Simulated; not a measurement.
**What tensor shear ε_xy = +1.12 % does to Cu**

The reference is Cu in the fcc (Cu type) structure (space group Fm-3m, No. 225; a = 3.629 Å; relaxed with 0.1 eV smearing). Axes: x, y, z lie along the cube axes.

The change: a pure shear with ε_xy = ε_yx = 0.0112; the atoms relax in the strained cell.

The values are results of PBE/PAW, without spin-orbit coupling, earlier PAW set, not measurements. Γ-centred 31×31×31 mesh, Fermi–Dirac width 0.1 eV.

```json
[
 {"quantity": "volume per atom", "base": "11.95 Å³", "changed": "11.95 Å³", "shift": "0.00 Å³"},
 {"quantity": "shortest interatomic distance", "base": "2.566 Å", "changed": "2.537 Å", "shift": "-0.029 Å"},
 {"quantity": "energy relative to the base (free energy F)", "base": "0 meV/atom", "changed": "+1.5 meV/atom", "shift": "+1.5 meV/atom"},
 {"quantity": "pressure (mean of the normal stresses, compression positive)", "base": "0.0 GPa", "changed": "0.1 GPa", "shift": "+0.1 GPa"},
 {"quantity": "band gap", "base": "zero", "changed": "zero", "shift": "–"},
 {"quantity": "stress (xx, yy, zz, yz, xz, xy; compression positive)", "base": "–", "changed": "(0.1, 0.1, 0.0, 0.0, 0.0, -1.8) GPa", "shift": "–"}
]
```

Final structure:

```
CELL_PARAMETERS angstrom
      0.02032     1.81450     1.81450
      1.81450     0.02032     1.81450
      1.83482     1.83482     0.00000
ATOMIC_POSITIONS crystal
  Cu 0.00000 0.00000 0.00000
```

Cost of the whole job for the changed cell (relaxation, final SCF and bands): about 50 core-seconds (a rough figure).

Stability against distortions was not tested. The final runs are not spin-polarised.
